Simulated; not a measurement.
Take BaO in the rock salt structure (space group Fm-3m, No. 225; a = 5.5734 Å) as the base. Axes: x, y, z lie along the cube axes.

Level of theory: DFT with PBE, PAW potentials and a 420 eV plane-wave cutoff, no SOC.

Base values:

| Item | Value |
|---|---|
| Smallest direct gap | 2.10 eV |
| Band gap | 2.10 eV |

The change: a free-standing slab of 5 layers (10 atoms, 2 a layer) is cut normal to the z axis, with 15 Å of vacuum and the in-plane cell held at bulk.

Q: What does the calculation give for the smallest direct gap, band gap, gap character and change of the spacing d23 from its bulk value of 2.787 Å after the change?

A: The smallest direct gap rises by 0.08 eV (2.10 eV → 2.18 eV); the band gap rises by 0.04 eV to 2.14 eV; the gap character is indirect, M → Γ; the change of the spacing d23 from its bulk value of 2.787 Å is +2.0 %.

No phonon test of stability was made. Labels are those of the standard path for the cell's own space group.
